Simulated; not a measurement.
**How far PBE and PBEsol part for CsSnBr3, Au on a Br site**

Take a 15-atom supercell of CsSnBr$_{3}$ in the cubic perovskite structure (space group Pm-3m, No. 221; a = 5.896 Å) at its relaxed geometry as the base.

(Cell as relaxed with PBE.)

Levels (PAW): PBE (420 eV, no SOC); PBEsol (420 eV, spin-orbit coupling left out).

Each level relaxes its own structure.

Modification: a neutral Au on a Br site, atoms relaxed at fixed cell, starting from a slightly rattled geometry.

```tsv
quantity	PBE	PBEsol
largest displacement of a host atom from its site in the perfect cell	0.45 Å	?
pressure	-0.1 GPa	?
```

Question: What does PBEsol give?

Answer: 
- largest displacement of a host atom from its site in the perfect cell, PBEsol: 0.17 Å
- pressure, PBEsol: -0.5 GPa

PBE's largest displacement of a host atom from its site in the perfect cell lies 0.274 Å above PBEsol's; PBE's pressure lies 0.4 GPa above PBEsol's. Neither level is exact; PBEsol is the comparison here, not a measurement.

The magnetic state is the one reached from the starting moments; the real material's order can differ, and small cells can't hold many antiferromagnetic ones. The cell is small, so the values are those of an ordered compound at a high defect concentration; dilute-limit values will differ. Starting moments died away, wholly or in part, for Au on a Br site; another magnetic solution may exist. Many cubic perovskites are stable only at high temperature; tilts and polar distortions were not tested.
